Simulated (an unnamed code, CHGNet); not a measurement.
For α-quartz-type GeO2 (metastable phase), the machine-learned potential CHGNet 0.3.0 (trained on PBE and PBE+U data) gives:

* **equilibrium lattice constant a**: 5.097 Å
* **lattice parameter c**: 5.771 Å

Q: What does r²SCAN+rVV10 (PAW; the unnamed code) give for the same quantities?

A: 
- lattice constant a: 4.924 Å (decreases by 3.4 %)
- lattice parameter c: 5.649 Å (falls by 2.1 %)

For comparison: lattice constant a 4.987 Å (measured, temperature not stated, not corrected to a static lattice; as tabulated in Saito and Ono (2011), arXiv:1008.4998); lattice parameter c 5.652 Å (measured, temperature not stated, not corrected to a static lattice; as tabulated in Saito and Ono (2011), arXiv:1008.4998).

Changes are worked out from the printed values.

Unless a cell is named, each level is at its own relaxed cell (CHGNet 0.3.0 14.43, r²SCAN+rVV10 13.18 Å³/atom).

The unnamed code's density-functional and Hartree–Fock values are scalar-relativistic unless marked +SOC, with PAW data made under PBE.
